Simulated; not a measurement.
Consider this model of molten Si24O30C8N6H6. The frame is taken from the liquid, at a set temperature of 3100 K (mean kinetic temperature of the stretch 3130 K), run with the CHGNet potential and a short-range wall. O and N atoms were pushed apart under 1.9 Å during the dynamics, to hinder bonds among them. The volume is set by the preparation, not predicted. It is a model cell: composition and starting density were chosen by hand, and all elements were melted together. Levels lie close to the Fermi energy in this frame, and no moments were tried. The stretch lasted under a few ps.

```yaml
crystal:
  lattice:
    - [10.03839, 0.00000, 0.00000]
    - [0.00000, 10.03839, 0.00000]
    - [0.00000, 0.00000, 10.03839]
  atoms:
    - { symbol: Si, position: [0.23157, 0.13045, 0.77532] }
    - { symbol: Si, position: [0.94646, 0.20830, 0.03596] }
    - { symbol: Si, position: [0.34383, 0.46976, 0.76148] }
    - { symbol: Si, position: [0.30219, 0.01938, 0.46288] }
    - { symbol: Si, position: [0.65928, 0.90113, 0.08639] }
    - { symbol: Si, position: [0.90265, 0.86004, 0.95726] }
    - { symbol: Si, position: [0.19191, 0.43632, 0.97242] }
    - { symbol: Si, position: [0.72127, 0.02988, 0.31787] }
    - { symbol: Si, position: [0.11867, 0.58175, 0.34220] }
    - { symbol: Si, position: [0.97800, 0.06786, 0.42318] }
    - { symbol: Si, position: [0.23661, 0.68595, 0.55329] }
    - { symbol: Si, position: [0.58679, 0.20445, 0.02254] }
    - { symbol: Si, position: [0.67219, 0.47513, 0.01437] }
    - { symbol: Si, position: [0.11188, 0.02927, 0.23910] }
    - { symbol: Si, position: [0.51884, 0.63696, 0.97092] }
    - { symbol: Si, position: [0.92988, 0.57691, 0.87753] }
    - { symbol: Si, position: [0.05374, 0.77894, 0.42418] }
    - { symbol: Si, position: [0.87467, 0.43983, 0.23520] }
    - { symbol: Si, position: [0.02485, 0.88411, 0.72121] }
    - { symbol: Si, position: [0.32659, 0.96864, 0.04050] }
    - { symbol: Si, position: [0.46041, 0.75602, 0.70093] }
    - { symbol: Si, position: [0.21833, 0.33586, 0.38522] }
    - { symbol: Si, position: [0.88760, 0.73746, 0.17978] }
    - { symbol: Si, position: [0.48127, 0.29785, 0.64078] }
    - { symbol: O, position: [0.03695, 0.06462, 0.06037] }
    - { symbol: O, position: [0.79150, 0.49075, 0.87761] }
    - { symbol: O, position: [0.17353, 0.00869, 0.69922] }
    - { symbol: O, position: [0.57440, 0.01632, 0.02066] }
    - { symbol: O, position: [0.19929, 0.46373, 0.69380] }
    - { symbol: O, position: [0.57039, 0.77682, 0.04717] }
    - { symbol: O, position: [0.45369, 0.75977, 0.32584] }
    - { symbol: O, position: [0.10546, 0.61421, 0.51406] }
    - { symbol: O, position: [0.75539, 0.04808, 0.15828] }
    - { symbol: O, position: [0.97786, 0.70083, 0.77969] }
    - { symbol: O, position: [0.34810, 0.28388, 0.46192] }
    - { symbol: O, position: [0.03818, 0.27571, 0.43784] }
    - { symbol: O, position: [0.53306, 0.66797, 0.81284] }
    - { symbol: O, position: [0.00051, 0.86560, 0.55003] }
    - { symbol: O, position: [0.87872, 0.30071, 0.15741] }
    - { symbol: O, position: [0.93653, 0.69172, 0.01717] }
    - { symbol: O, position: [0.36701, 0.22718, 0.74599] }
    - { symbol: O, position: [0.73181, 0.80246, 0.21664] }
    - { symbol: O, position: [0.37647, 0.28159, 0.13678] }
    - { symbol: O, position: [0.01287, 0.84497, 0.23495] }
    - { symbol: O, position: [0.35060, 0.62861, 0.64776] }
    - { symbol: O, position: [0.63252, 0.55731, 0.55051] }
    - { symbol: O, position: [0.07387, 0.44044, 0.17692] }
    - { symbol: O, position: [0.67276, 0.90493, 0.53412] }
    - { symbol: O, position: [0.01693, 0.31013, 0.72694] }
    - { symbol: O, position: [0.33316, 0.49397, 0.90822] }
    - { symbol: O, position: [0.51087, 0.45615, 0.71817] }
    - { symbol: O, position: [0.76386, 0.51856, 0.14016] }
    - { symbol: O, position: [0.06561, 0.54012, 0.93782] }
    - { symbol: O, position: [0.24587, 0.96004, 0.17682] }
    - { symbol: C, position: [0.38416, 0.69140, 0.37965] }
    - { symbol: C, position: [0.55890, 0.87881, 0.50603] }
    - { symbol: C, position: [0.44234, 0.89734, 0.57251] }
    - { symbol: C, position: [0.20065, 0.44948, 0.22105] }
    - { symbol: C, position: [0.11366, 0.27361, 0.68359] }
    - { symbol: C, position: [0.69706, 0.48879, 0.48514] }
    - { symbol: C, position: [0.49219, 0.33508, 0.12076] }
    - { symbol: C, position: [0.60708, 0.16258, 0.83762] }
    - { symbol: N, position: [0.90109, 0.95367, 0.81907] }
    - { symbol: N, position: [0.62901, 0.22556, 0.72951] }
    - { symbol: N, position: [0.93132, 0.58461, 0.32440] }
    - { symbol: N, position: [0.80685, 0.09202, 0.44645] }
    - { symbol: N, position: [0.23941, 0.09151, 0.94065] }
    - { symbol: N, position: [0.16754, 0.93077, 0.40344] }
    - { symbol: H, position: [0.94759, 0.31003, 0.47359] }
    - { symbol: H, position: [0.25372, 0.17899, 0.91512] }
    - { symbol: H, position: [0.43930, 0.88600, 0.75632] }
    - { symbol: H, position: [0.28110, 0.52668, 0.21741] }
    - { symbol: H, position: [0.72849, 0.86363, 0.96779] }
    - { symbol: H, position: [0.30242, 0.84424, 0.53376] }
```

Method: PBE, scalar-relativistic without spin-orbit coupling (plane waves to 420 eV, PAW). Sampling: the zone centre alone; Fermi-Dirac width 0.1 eV; no spin polarisation. One k-point is coarse where levels lie close to the Fermi energy, as here: forces can move by some tenths of an eV/Å on a denser mesh.

What static pressure (without the ions' kinetic part) does the frame have on this sampling and cutoff?

5.46 GPa

Give the DFT forces beside those of the CHGNet potential, and the mean absolute difference of the components.


```
atom     Fx     Fy     Fz  Fx CHGNet  Fy CHGNet  Fz CHGNet
----  -----  -----  -----  ---------  ---------  ---------
Si1    0.78   0.37  -1.60      -0.06      -0.27      -2.78
Si2    0.85  -1.63  -1.08       0.52      -1.55      -0.08
Si3    1.17   0.26  -7.57       1.49      -0.63      -7.45
Si4   -0.35   0.19  -0.35       0.19      -1.26       0.58
Si5    2.30   1.37   3.36       2.31       0.41       1.88
Si6   -0.15   1.87  -0.04      -0.41      -0.09      -0.46
Si7   -2.74  -1.88   0.77      -2.15       0.00       0.37
Si8   -0.92   0.61   0.16       0.38       1.03       0.60
Si9   -2.41   0.09  -0.75      -2.04       0.54      -0.79
Si10  -1.96   2.07  -0.24      -0.87       1.12       0.28
Si11   2.57   3.30   0.64       3.85       2.51      -0.65
Si12   2.79  -2.47  -1.56       0.58      -2.55      -0.92
Si13  -0.15  -2.96  -2.20       0.27      -0.46      -1.61
Si14  -1.67  -1.14  -1.17      -1.79      -1.09      -0.86
Si15   0.21   2.36   2.17       1.00       1.40       1.16
Si16  -1.28   2.47  -1.27      -1.31       2.61      -1.39
Si17   1.69   3.54  -3.19       0.61       2.97      -2.29
Si18   1.22   1.47   0.11       0.84       1.89       0.74
Si19  -0.76  -0.81  -0.24      -1.19       0.16       0.71
Si20   0.31  -0.37  -2.58      -0.76       0.59      -1.63
Si21  -0.70   0.70  -0.47       0.89      -0.03      -0.65
Si22  -0.98  -0.71  -0.87      -0.78       0.12       0.16
Si23   0.26   0.91   2.34       0.10      -0.46       1.42
Si24   1.38  -0.37  -0.27       0.90       0.87       1.14
O25   -1.35   1.51   3.32      -1.65       1.27       2.97
O26    0.72   1.01   0.63       0.24       0.48       0.89
O27   -1.94  -3.18  -2.07      -1.59      -2.64      -1.06
O28   -3.20   3.22  -0.15      -3.28       3.83       0.26
O29    1.19  -1.63   0.23       1.07      -1.33      -0.09
O30   -2.82  -3.60  -1.18      -3.00      -2.79      -0.67
O31    2.01   1.96  -2.28       2.94       2.62      -3.25
O32   -2.68  -2.92   1.50      -3.20      -2.84       0.83
O33    0.57  -0.98   0.18       0.04      -1.20       0.44
O34   -0.71   0.37  -1.25      -0.67       0.79      -1.36
O35    0.07   0.77   0.62      -0.33       0.76       0.39
O36   -0.82  -0.14   0.33      -0.67      -0.39      -0.21
O37    0.78   0.67  -0.61       0.13       0.44       0.16
O38   -2.51  -0.05   2.62      -1.63      -0.48       2.75
O39   -0.42  -1.26   0.94       0.59      -1.95      -0.31
O40   -2.54   1.60   1.50      -2.52       3.07       2.15
O41   -0.95  -0.07  -0.19      -0.50      -0.03      -0.53
O42    2.35  -0.52  -0.42       2.24      -0.27      -0.58
O43    2.33   1.84  -0.30       3.69       1.55      -0.35
O44   -2.07  -1.19   0.62      -1.18      -0.84       0.24
O45    2.51   0.58   2.41       1.71       1.19       1.64
O46    1.55  -0.22  -1.66       1.19      -0.06      -1.33
O47   -0.23  -0.26  -1.35       0.21       0.02      -0.91
O48    0.36  -1.91  -0.90       0.56      -0.86       0.08
O49   -4.54   0.71   0.76      -4.27       0.24       1.32
O50    0.90   2.17   5.31       0.27       1.49       5.92
O51   -3.96  -3.39   0.04      -4.14      -3.50      -0.43
O52    0.32   0.70   1.29       0.36       0.30       0.94
O53    4.64  -3.60   0.53       4.71      -4.08       0.94
O54    0.56   0.46  -0.04       1.02       0.02      -0.55
C55   -3.22  -3.32   1.64      -4.33      -3.88       2.88
C56    1.07   2.47   2.78      -0.29       0.92       1.04
C57   -1.42  -1.07  -2.70      -1.49       0.03      -1.23
C58    0.01  -1.06   2.48       0.06      -1.46       2.59
C59    2.88  -1.03   0.58       3.53      -0.40      -0.34
C60   -0.86   0.61   0.78      -0.55       0.53       0.39
C61   -3.03  -1.94   1.10      -3.21      -2.28      -0.33
C62    0.95   4.67  -4.31       1.28       4.33      -4.26
N63    1.77  -0.80  -1.00       1.82      -0.65      -1.16
N64   -0.20  -3.35   3.78      -0.94      -3.06       3.77
N65    0.69   1.34  -1.56       0.51       0.93      -1.44
N66    2.86   0.00  -0.66       1.65      -0.04      -1.45
N67    0.43  -5.17  -0.99       0.35      -6.98       0.43
N68    0.76   0.63   0.41       0.76       0.70      -0.53
H69    1.93  -0.17  -0.59       2.00      -0.01      -0.57
H70    1.97   7.57   3.78       2.30       8.63       2.66
H71   -0.82   0.53   2.35      -0.86       0.56       1.11
H72   -0.06  -0.05  -1.15      -0.55       0.10      -1.35
H73    2.17  -0.40  -1.95       2.64      -0.35      -0.69
H74    0.57  -1.33   0.75       0.44      -0.26       0.74
```
(forces in eV/Å)
Mean absolute difference 0.578 eV/Å against an r.m.s. DFT component of 1.95 eV/Å.
